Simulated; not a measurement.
**HgTe: tensor shear ε_xy = +0.29 %**

Take HgTe in the zinc blende structure (space group F-43m, No. 216; a = 6.651 Å) as the base. Axes: x, y, z lie along the cube axes.

It is then changed as follows: a pure shear with ε_xy = ε_yx = 0.0029, atoms relaxed at fixed cell.

Computed with PBE, without spin-orbit coupling. Γ-centred 12×12×12 mesh, Fermi–Dirac width 0.05 eV.

```tsv
quantity	base	changed	shift
space group	F-43m (No. 216)	Imm2 (No. 44)	–
shortest interatomic distance	2.880 Å	2.878 Å	-0.002 Å
energy relative to the base (free energy F)	0 meV/atom	+0.1 meV/atom	+0.1 meV/atom
pressure (mean of the normal stresses, compression positive)	0.0 GPa	0.0 GPa	0.0 GPa
band gap	zero	zero	–
valley order (the lowest conduction-band minima on the path, energy above the VBM, named in the base's zone)	–	Γ 0.01 eV; L along [1-11] 0.69 eV; L along [11-1] 0.73 eV	–
stress (xx, yy, zz, yz, xz, xy; compression positive) (rough)	–	(0.0, 0.0, 0.0, 0.0, 0.0, -0.1) GPa	–
```

Final structure:

```yaml
crystal:
  lattice:
    - [0.00964, 3.32533, 3.32533]
    - [3.32533, 0.00964, 3.32533]
    - [3.33497, 3.33497, 0.00000]
  atoms:
    - { symbol: Hg, position: [0.00051, 0.00051, 0.99949] }
    - { symbol: Te, position: [0.24949, 0.24949, 0.25051] }
```

Without a gap, meshes like the base's 12×12×12 leave anisotropic stresses uncertain by several tenths of a GPa, and small strain energies with them. With Hg and Te present, leaving out spin-orbit coupling can change the band edges. The cells carry an imposed strain or load. Stability against distortions was not tested. All final runs are without spin polarisation. Gaps under 0.05 eV, about the width of the smearing, are given as zero. A zero or small gap of HgTe can be the functional's error rather than a property of the material.
